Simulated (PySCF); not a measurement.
PySCF 2.14.0, PBE0/def2-svp, df: Zr(Br)(Me)3 ([CH3][Zr]([CH3])([CH3])[Br]), 14 atoms. The geometry is a generated start, not checked to be a minimum at this level.

| Property | Result |
|---|---|
| task | energy |
| method | pbe0 |
| basis | def2-svp |
| two-electron scheme | density fitting |
| mol.max_memory | 3000 MB |
| mf.max_cycle | 100 |
| mf.init_guess | minao (default) |
| mf.DIIS | CDIIS (default) |
| mf.diis_space | 8 (default) |
| mf.conv_tol | 1e-09 (default) |
| mf.grids.level | 3 (default) |
| effective core potentials | those of the basis set, past Kr |
| basis functions | 150 |
| grid points | 173440 |

```xyz
14

Zr     0.2519     0.2350    -0.2373
Br     1.7797     1.6631    -1.7152
C      1.5547    -0.8797     1.1773
H      1.8645    -0.2327     2.0201
H      2.4778    -1.1731     0.6386
H      1.1243    -1.7960     1.6122
C     -0.8426    -1.1568    -1.5818
H     -1.6422    -0.6183    -2.1265
H     -1.3085    -2.0355    -1.1048
H     -0.1288    -1.5328    -2.3412
C     -1.1089     1.6619     0.7894
H     -0.4979     2.4384     1.2908
H     -1.7939     1.2441     1.5452
H     -1.7300     2.1825     0.0333
```

Charge 0 and multiplicity 1 are set for this test and not shown to be the ground state.

One run each on 2 threads, 1 BLAS thread. Values of level_shift (Hartree) tried: 0 (default), 0.1, 0.3, 1.

How does the count of Fock builds change with level_shift (Hartree), and where is it least?

Fewest Fock builds, within one of each other: 0 (default) with 14, 0.1 with 14. The count rises to 39 at 1. All converge to one solution.

```
level_shift (Hartree)  Fock builds            end
---------------------  -----------  -------------
0 (default)                     14  same solution
0.1                             14  same solution
0.3                             18  same solution
1                               39  same solution
```
